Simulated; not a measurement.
## Worked example: self-consistent single point of Cl (Cmce, 4 atoms in the cell) in the unnamed code

Computed with PBE, PAW files (plane waves; the unnamed code).

The input file:

Unnamed-code input:
```yaml
crystal:
  lattice:
    - [2.22857600, -3.10408800, 0.00000000]
    - [2.22857600, 3.10408800, 0.00000000]
    - [0.00000000, 0.00000000, 8.21787400]
  atoms:
    - { symbol: Cl, position: [0.87700000, 0.87700000, 0.89700000] }
    - { symbol: Cl, position: [0.62300000, 0.62300000, 0.39700000] }
    - { symbol: Cl, position: [0.37700000, 0.37700000, 0.60300000] }
    - { symbol: Cl, position: [0.12300000, 0.12300000, 0.10300000] }
basis:
  ecutwfc: 420.0
kpoints:
  mp_grid: { grid: [7, 7, 4] }
hamiltonian:
  xc: pbe
  pseudopotentials: { paw: { folder: ./paw }, kind: paw }
scf:
  occupations: { method: gaussian, width: 0.05 }
output:
  forces: true
  eigenvalues: true
  stress: true
```

Output, abridged:

```
WARN dft: RAYON_NUM_THREADS=1 ignored (pool sized by the plan → 1); use --threads N
Pseudopotentials: kind: paw
Pseudopotential: Cl, paw, valence charge 7
Crystal: 4 atoms, lattice volume = 113.698 Å³
Basis set: ecut = 420 eV, 2235 PW (Γ), exchange–correlation on 54×54×120 points (8 copies of the dense FFT grid, shifted against one another)
Bands: 18, of which v1, the nominal top of the filled ones, is band 14 counted from 1 (13 counted from 0)
Symmetry: 8 space group operations
Space group: Cmce (ITA 64), of the structure as read, at distance tolerance 4.8e-5 Å
k-points: 48 of 196
Initial density: superposition of atomic densities (chi_scale 0.1, normalization cell)
Initial wavefunctions: pseudopotential atomic-orbital guess
Eigensolver: davidson
Functional: x = pbe(κ = 0.804, μ = 0.2195149727645171), c = pbe(β = 0.06672455060314922)
SCF iter   1: F=—  HF=-4318.422289 eV  |F-HF|=—  |Δ(HF+E_count)|=         —  Δρ=4.88e-2  dr2=1.43e0  ethr=3.10e-3  ⟨swp⟩=8.1  Hψ=5718  notcnv=0
all-band conjugate gradients solve this SCF's bands
preconditioner: auto → Resta (q_TF=auto, 2.160 Å⁻¹)
SCF iter   2: F=—  HF=-4318.015953 eV  |F-HF|=—  |Δ(HF+E_count)|=   4.06e-1  Δρ=2.45e-2  dr2=3.79e-1  ethr=3.10e-3  ⟨swp⟩=2.0  Hψ=1391  notcnv=0
SCF iter   3: F=—  HF=-4317.898130 eV  |F-HF|=—  |Δ(HF+E_count)|=   1.18e-1  Δρ=1.96e-3  dr2=2.46e-3  ethr=1.35e-3  ⟨swp⟩=2.7  Hψ=1782  notcnv=0
SCF iter   4: F=—  HF=-4317.899258 eV  |F-HF|=—  |Δ(HF+E_count)|=   1.13e-3  Δρ=5.92e-4  dr2=3.77e-4  ethr=8.79e-6  ⟨swp⟩=2.2  Hψ=1944  notcnv=0
SCF iter   5: F=—  HF=-4317.899620 eV  |F-HF|=—  |Δ(HF+E_count)|=   3.62e-4  Δρ=1.07e-4  dr2=1.13e-5  ethr=1.35e-6  ⟨swp⟩=2.4  Hψ=1440  notcnv=0
SCF iter   6: F=—  HF=-4317.899640 eV  |F-HF|=—  |Δ(HF+E_count)|=   1.93e-5  Δρ=2.71e-5  dr2=4.96e-7  ethr=4.04e-8  ⟨swp⟩=2.1  Hψ=1486  notcnv=0
SCF iter   7: F=-4317.899640 eV  HF=-4317.899640 eV  |F-HF|=3.62e-9  |Δ(HF+E_count)|=   4.69e-7  Δρ=4.41e-6  dr2=2.26e-8  ethr=3.57e-10  ⟨swp⟩=8.5  Hψ=4904  notcnv=0
SCF 1 converged in 7 iterations: F = -4317.899640 eV  dr2 = 2.26e-8
SCF converged after 7 iterations
Free energy (F): -4317.899640 eV
Harris-Foulkes:  -4317.899640 eV  (|F-HF|=3.62e-9)
Internal energy: -4317.899640 eV  (E = F + TS)
E sigma→0 (E₀):  -4317.899640 eV
Fermi energy:    1.801122 eV
--- Per-component energies (eV) ---
  E_band       = -144.463601
  E_kinetic    = 606.148214
  E_local      = -1081.540189  (includes V_loc(G=0)·N_el)
  E_nonlocal   = 125.474136
  E_hartree    = 338.686723
  E_xc         = -426.455165
  E_vxc        = -461.228809  (∫ρ·V_xc dr)
  E_paw        = -2635.496098  (= ΣΔE_a)
  E_vpaw       = -10.688873  (= ΣTr[D̂ρ^β])
  E_aug_tail   = 0.000432  (compensation charges beyond the density's cutoff)
  E_ewald      = -1244.717693
  E_smearing   = -0.000000  (= −TS)
  E_closure    = 0.000000  (closes the sum)
  Σ components = -4317.899640   (vs F -4317.899640, Δ=0.00e0)
--- Forces (eV/Å), atoms counted from 1 ---
  atom   1  Cl     0.01997960     0.00000000    -0.06290623
  atom   2  Cl    -0.01997960    -0.00000000    -0.06290623
  atom   3  Cl     0.01997960     0.00000000     0.06290623
  atom   4  Cl    -0.01997960    -0.00000000     0.06290623
  max |Σ_I F_I| component: 0.00e0 eV/Å
--- Stress (GPa, compression-positive) ---
        0.547870       0.000000      -0.000000
        0.000000       1.449868       0.000000
       -0.000000       0.000000       0.443416
  P = ⅓ Tr σ = 0.8137 GPa (8.137 kbar)
  The stress holds the Pulay correction. Without it, at fixed plane waves, as pw.x and ABINIT print it: P = 0.8086 GPa
--- Band table (eV; the first three rows and the last of 48) ---
  k-point 0: bands = ["-16.0389", "-15.8154", "-12.0960", "-11.4837", "-4.7948", "-3.8551", "-1.9757", "-1.9424", "-1.5513", "-1.5334", "-0.1201", "0.2774", "0.4791", "0.5773", "3.0249", "3.6887", "7.5620", "7.9624"]
  k-point 1: bands = ["-16.0089", "-15.8512", "-12.0076", "-11.5755", "-4.6743", "-4.0224", "-1.8949", "-1.8937", "-1.5487", "-1.5360", "-0.1170", "0.1758", "0.4933", "0.5628", "3.0838", "3.5481", "7.7489", "8.0643"]
  k-point 2: bands = ["-15.9329", "-15.9329", "-11.7933", "-11.7933", "-4.3689", "-4.3689", "-1.8316", "-1.8316", "-1.5424", "-1.5424", "-0.0208", "-0.0208", "0.5279", "0.5279", "3.2772", "3.2772", "8.0522", "8.0522"]
  k-point 47: bands = ["-15.7254", "-15.7254", "-11.6990", "-11.6990", "-4.3504", "-4.3504", "-2.9915", "-2.9915", "-2.1905", "-2.1905", "-0.1427", "-0.1427", "0.1240", "0.1240", "3.1958", "3.1958", "9.5008", "9.5008"]
```

The run converged in 7 iterations.

The starting cell has typed, rounded lattice constants, without a prior relaxation at this level. Its lattice was rescaled by a random factor within 2.5 % of one. The unnamed code's pressure includes its estimate of the finite-basis (Pulay) stress.
